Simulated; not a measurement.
Consider ZnSe in the zinc blende structure (space group F-43m, No. 216; a = 5.634 Å). Axes: x, y, z lie along the cube axes.

Method: DFT with PBEsol, PAW potentials and a 420 eV plane-wave cutoff, spin-orbit coupling left out, earlier PAW set.

Base values:

```
Item        Value
--------  -------
Band gap  1.23 eV
```

Perturbation: biaxial strain −1.98 %, plane normal [110], relaxed out of plane (Cartesian); in-plane vectors clamped, the third vector and the atoms free.

Estimate the effect on the band gap, ratio −ε⊥/ε∥ and hole mass.

The band gap decreases by 0.01 eV to 1.22 eV; the ratio −ε⊥/ε∥ comes out as 0.81; the hole mass (principal values) is 0.091, 0.60, 2.7 mₑ (at Γ).

Effective masses come from finite differences of ±0.01 Å⁻¹. Gaps are read on the SCF mesh and a high-symmetry path. Stability against distortions was not tested.
